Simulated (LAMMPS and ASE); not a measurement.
Interatomic potentials scored against PBE on 6 thermal frames of CoSi2 (fluorite), 96 atoms, from CHGNet MD at 300 K and 0 GPa (started from the crystal; by its diffusion the run was solid).

Reference: DFT, PBE, plane waves, the unnamed code's default PAW set, run with the unnamed code at one k-point, whose own sampling error enters the misses (most for metals); rms force 0.79 eV/Å, static pressure 1.1 GPa, which carries the basis error of a finite cutoff. Potentials ran in LAMMPS and ASE. The frames were drawn by MD with CHGNet 0.3.0, so they lie where that potential goes, which can favour it. The MPtrj networks were trained on PBE and PBE+U, and their training set holds relaxations of crystals, many of these compositions among them. Potentials trained on another functional, or fitted to measurement, also carry the gap between that and the reference.

- CHGNet 0.3.0: CHGNet 0.3.0, trained on MPtrj (PBE and PBE+U)
- SevenNet-0: SevenNet-0, trained on MPtrj
- CHGNet r2SCAN: CHGNet transfer-learned on r2SCAN data
- SevenNet-l3i5: SevenNet-l3i5, trained on MPtrj

```json
[
 {"potential": "SevenNet-l3i5", "force RMSE (eV/Å)": "0.17", "RMSE over rms force": "0.22", "force correlation": "0.98", "relative energy RMSE (meV/atom)": "1.1", "static pressure miss (GPa)": "+0.5"},
 {"potential": "SevenNet-0", "force RMSE (eV/Å)": "0.23", "RMSE over rms force": "0.30", "force correlation": "0.96", "relative energy RMSE (meV/atom)": "1.2", "static pressure miss (GPa)": "+0.4"},
 {"potential": "CHGNet 0.3.0", "force RMSE (eV/Å)": "0.42", "RMSE over rms force": "0.54", "force correlation": "0.98", "relative energy RMSE (meV/atom)": "2.2", "static pressure miss (GPa)": "-1.4"},
 {"potential": "CHGNet r2SCAN", "force RMSE (eV/Å)": "0.59", "RMSE over rms force": "0.75", "force correlation": "0.94", "relative energy RMSE (meV/atom)": "3.3", "static pressure miss (GPa)": "-4.0"}
]
```
